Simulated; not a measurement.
These are PBE (plane waves to 420 eV, PAW) values and carry that method's errors.

Planar average of the electrostatic potential across the slab, in eV from the highest filled level, for the (115) surface of silicon, 2 pairs of surface atoms bonded, one H, on a paired Si at depth 0.0 Å (bottom of the slab: built like the top, H on every dangling bond, free):

| z (Å) | V (eV) |
|---|---|
| 4.08 | 4.62 |
| 4.37 | 4.62 |
| 4.67 | 4.62 |
| 4.96 | 4.62 |
| 5.25 | 4.62 |
| 5.54 | 4.62 |
| 5.83 | 4.62 |
| 6.12 | 4.62 |
| 6.42 | 4.62 |
| 6.71 | 4.61 |
| 7.00 | 4.60 |
| 7.29 | 4.58 |
| 7.58 | 4.51 |
| 7.87 | 4.35 |
| 8.17 | 3.87 |
| 8.46 | 3.50 |
| 8.75 | 3.23 |
| 9.04 | 1.71 |
| 9.33 | -0.30 |
| 9.62 | -1.38 |
| 9.92 | -2.58 |
| 10.21 | -3.79 |
| 10.50 | -4.50 |
| 10.79 | -4.91 |
| 11.08 | -5.18 |
| 11.37 | -5.27 |
| 11.67 | -4.99 |
| 11.96 | -4.72 |
| 12.25 | -4.62 |
| 12.54 | -4.69 |
| 12.83 | -4.59 |
| 13.12 | -4.52 |
| 13.42 | -4.69 |
| 13.71 | -4.73 |
| 14.00 | -4.57 |
| 14.29 | -4.55 |
| 14.58 | -4.71 |
| 14.87 | -4.68 |
| 15.17 | -4.54 |
| 15.46 | -4.62 |
| 15.75 | -4.72 |
| 16.04 | -4.59 |
| 16.33 | -4.48 |
| 16.62 | -4.62 |
| 16.92 | -4.69 |
| 17.21 | -4.58 |
| 17.50 | -4.62 |
| 17.79 | -4.71 |
| 18.08 | -4.57 |
| 18.37 | -4.32 |
| 18.67 | -4.47 |
| 18.96 | -4.73 |
| 19.25 | -4.81 |
| 19.54 | -5.02 |
| 19.83 | -5.69 |
| 20.12 | -6.22 |
| 20.42 | -5.96 |
| 20.71 | -4.90 |
| 21.00 | -3.44 |
| 21.29 | -2.17 |
| 21.58 | -1.10 |
| 21.87 | -0.20 |
| 22.17 | 0.83 |
| 22.46 | 2.21 |
| 22.75 | 3.41 |
| 23.04 | 3.94 |
| 23.33 | 4.35 |
| 23.62 | 4.69 |
| 23.92 | 4.82 |
| 24.21 | 4.87 |
| 24.50 | 4.90 |
| 24.79 | 4.91 |
| 25.08 | 4.91 |
| 25.37 | 4.91 |
| 25.67 | 4.91 |
| 25.96 | 4.91 |
| 26.25 | 4.91 |
| 26.54 | 4.91 |
| 26.83 | 4.91 |
| 27.12 | 4.91 |
| 27.42 | 4.91 |

Slab: 55 atoms, 15.2 Å thick at the start with caps and adatoms; k 4x3x1, smearing 0.025 eV, dipole-corrected; 8 atoms held, the rest relaxed; no symmetry held; spin-polarised, ending with about 1.0 μB a cell; orders that need a larger cell were not tried, no spin-orbit, no U. In PBE it is, or lies within 0.01 eV a 1x1 cell of, the lowest of the 2 structures of its composition computed so far; subsurface sites and larger cells were not tried.

The vacuum level lies 4.91 eV above the highest filled level over the top face and 4.62 eV above it under the bottom face.
